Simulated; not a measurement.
cubic perovskite BaTiO3, (001) cell, strained to SrHfO3 (BaTiO3 held in this type, which need not be the stable form; untilted and non-polar, as the cell's symmetry holds it, where a distortion can lie lower; held in plane at the lattice of SrHfO3): strain +3.26 and +3.26 % in plane, -2.14 % along the normal after relaxing.

```
CELL_PARAMETERS angstrom
      4.15038     0.00000     0.00000
      0.00000     4.15038     0.00000
      0.00000     0.00000     3.93343
ATOMIC_POSITIONS crystal
  Ba 0.00000 0.00000 0.00000
  O  0.50000 0.50000 0.00000
  Ti 0.50000 0.50000 0.50000
  O  0.50000 0.00000 0.50000
  O  0.00000 0.50000 0.50000
```

Methods: PBE (plane waves to 420 eV, PAW); r2SCAN (plane waves to 500 eV, PAW); HSE06 (plane waves to 420 eV, PAW). Geometries and values that name no level are of the first. Spin–orbit coupling is left out; the runs are not spin-polarised; PBE gaps are too small against experiment. Its k-point mesh 8×8×8, Fermi–Dirac width 0.01 eV. HSE06 ran on meshes of its own (5×5×5); its edges and gaps are taken over the mesh and over extra points off it, mostly where PBE has its edges.

All levels ran on one geometry.

```csv
level,mesh,gap (eV),valence edge over the mean potential (eV),conduction edge (eV)
PBE,8×8×8,1.59,4.26,5.85
r2SCAN,8×8×8,1.92,3.95,5.87
HSE06,5×5×5,2.96,3.24,6.21
```
